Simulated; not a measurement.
A computed series for Nb: alloy series

Take Nb in the bcc (W type) structure (space group Im-3m, No. 229; a = 3.271 Å) as the base.

The other end (x = 1) is Y in the bcc (W type) structure (space group Im-3m, No. 229; the high-temperature phase of yttrium, which is hcp at ambient conditions): 31.37 Å³/atom, gap zero.

Y replaces a fraction x of Nb; each row is one arrangement (x, atoms in the cell, starting space group or random), fully relaxed.

Levels (PAW): PBEsol (420 eV, spin-orbit coupling left out); r2SCAN (500 eV, without spin-orbit coupling).

Pressures by level, all at the geometries relaxed with PBEsol:

| case | PBEsol | r2SCAN |
|---|---|---|
| base | 0.0 GPa | 5.3 GPa |
| x(Y) = 0.25, 4 atoms, Fm-3m | 0.0 GPa | 5.0 GPa |
| x(Y) = 0.5, 2 atoms, Pm-3m | 0.0 GPa | 4.3 GPa |
| x(Y) = 0.75, 4 atoms, P4/mmm | 0.0 GPa | 3.5 GPa |
| x(Y) = 0.75, 4 atoms, P2/m | 0.0 GPa | 3.5 GPa |

Single points use the geometry relaxed with PBEsol. Their cutoffs differ, which shifts pressures a little. Each cell is one ordered arrangement of few atoms, which overstates ordering effects compared with a random alloy. Whether these cells are dynamically stable was not tested. All final runs are without spin polarisation. YNb3, Y and YNb have a high density of states at the Fermi level and may be magnetic at this level. Under x(Y) = 0.75, 4 atoms, P4/mmm and x(Y) = 0.75, 4 atoms, P2/m the cell changed shape so far that it is another structure.
